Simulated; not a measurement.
## PBE against r2SCAN: Ni, biaxial strain +0.90 %, plane normal [001], relaxed out of plane

The reference is Ni in the fcc (Cu type) structure (space group Fm-3m, No. 225; a = 3.521 Å; ferromagnetic; relaxed with 0.1 eV smearing). Axes: x, y, z lie along the cube axes.

(Cell as relaxed with PBE.)

Levels (PAW): PBE (420 eV, scalar-relativistic without spin-orbit coupling); r2SCAN (500 eV, scalar-relativistic without spin-orbit coupling).

Each level relaxes its own structure.

| base | PBE | r2SCAN |
|---|---|---|
| volume per atom | 10.91 Å³ | 10.53 Å³ |
| lattice parameter a | 6.653 bohr | 6.574 bohr |
| band gap | zero | zero |
| largest site moment | 0.67 μB | 0.79 μB |

Perturbation: tensile biaxial strain of 0.90 % in the plane normal to [001], as in epitaxy on a mismatched substrate; the out-of-plane cell vector and the atoms relax.

| quantity | PBE | r2SCAN |
|---|---|---|
| largest site moment | 0.67 μB | 0.80 μB |
| volume per atom | 10.99 Å³ | 10.61 Å³ |

PBE's largest site moment lies 0.13 μB below r2SCAN's; PBE's volume per atom lies 0.38 Å³ above r2SCAN's (3.6 %). Neither level is exact; r2SCAN is the comparison here, not a measurement.

All cells were run ferromagnetic, which is also real nickel's order below its Curie temperature. No phonon test of stability was made.
